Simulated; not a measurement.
# InAs with two functionals, x(Cd) = 0.667, 6 atoms, P3m1

The parent structure is InAs in the zinc blende structure (space group F-43m, No. 216; a = 6.1863 Å).

(Cell as relaxed with PBE.)

Levels (PAW): PBE (420 eV, no SOC); PBEsol (420 eV, no spin-orbit coupling).

Each level relaxes its own structure.

| base | PBE | PBEsol |
|---|---|---|
| volume per atom | 29.59 Å³ | 28.19 Å³ |
| lattice parameter a | 6.186 Å | 6.087 Å |
| band gap | zero | zero |

One thing is altered: a fraction x = 0.667 of the In sites is given to Cd, ordered in a cell of 6 atoms (starting symmetry P3m1) and fully relaxed.

| quantity | PBE | PBEsol |
|---|---|---|
| shortest interatomic distance | 2.638 Å | ? |
| band gap | zero | ? |
| deviation of the volume from the linear (Vegard-type) interpolation | 0.0 % | ? |

### Question
Predict the PBEsol column.

### Answer

- shortest interatomic distance, PBEsol: 2.587 Å
- band gap, PBEsol: zero
- deviation of the volume from the linear (Vegard-type) interpolation, PBEsol: -0.1 %

PBE's shortest interatomic distance lies 0.051 Å above PBEsol's (2.0 %); the two agree on the band gap. Neither level is exact; PBEsol is the comparison here, not a measurement.

These are small ordered cells, not random alloys; other orderings at the same x differ. Whether these cells are dynamically stable was not tested. All final runs are without spin polarisation. An odd electron count without spin: CdAs. The zero or small gap of InAs can change with the level of theory.
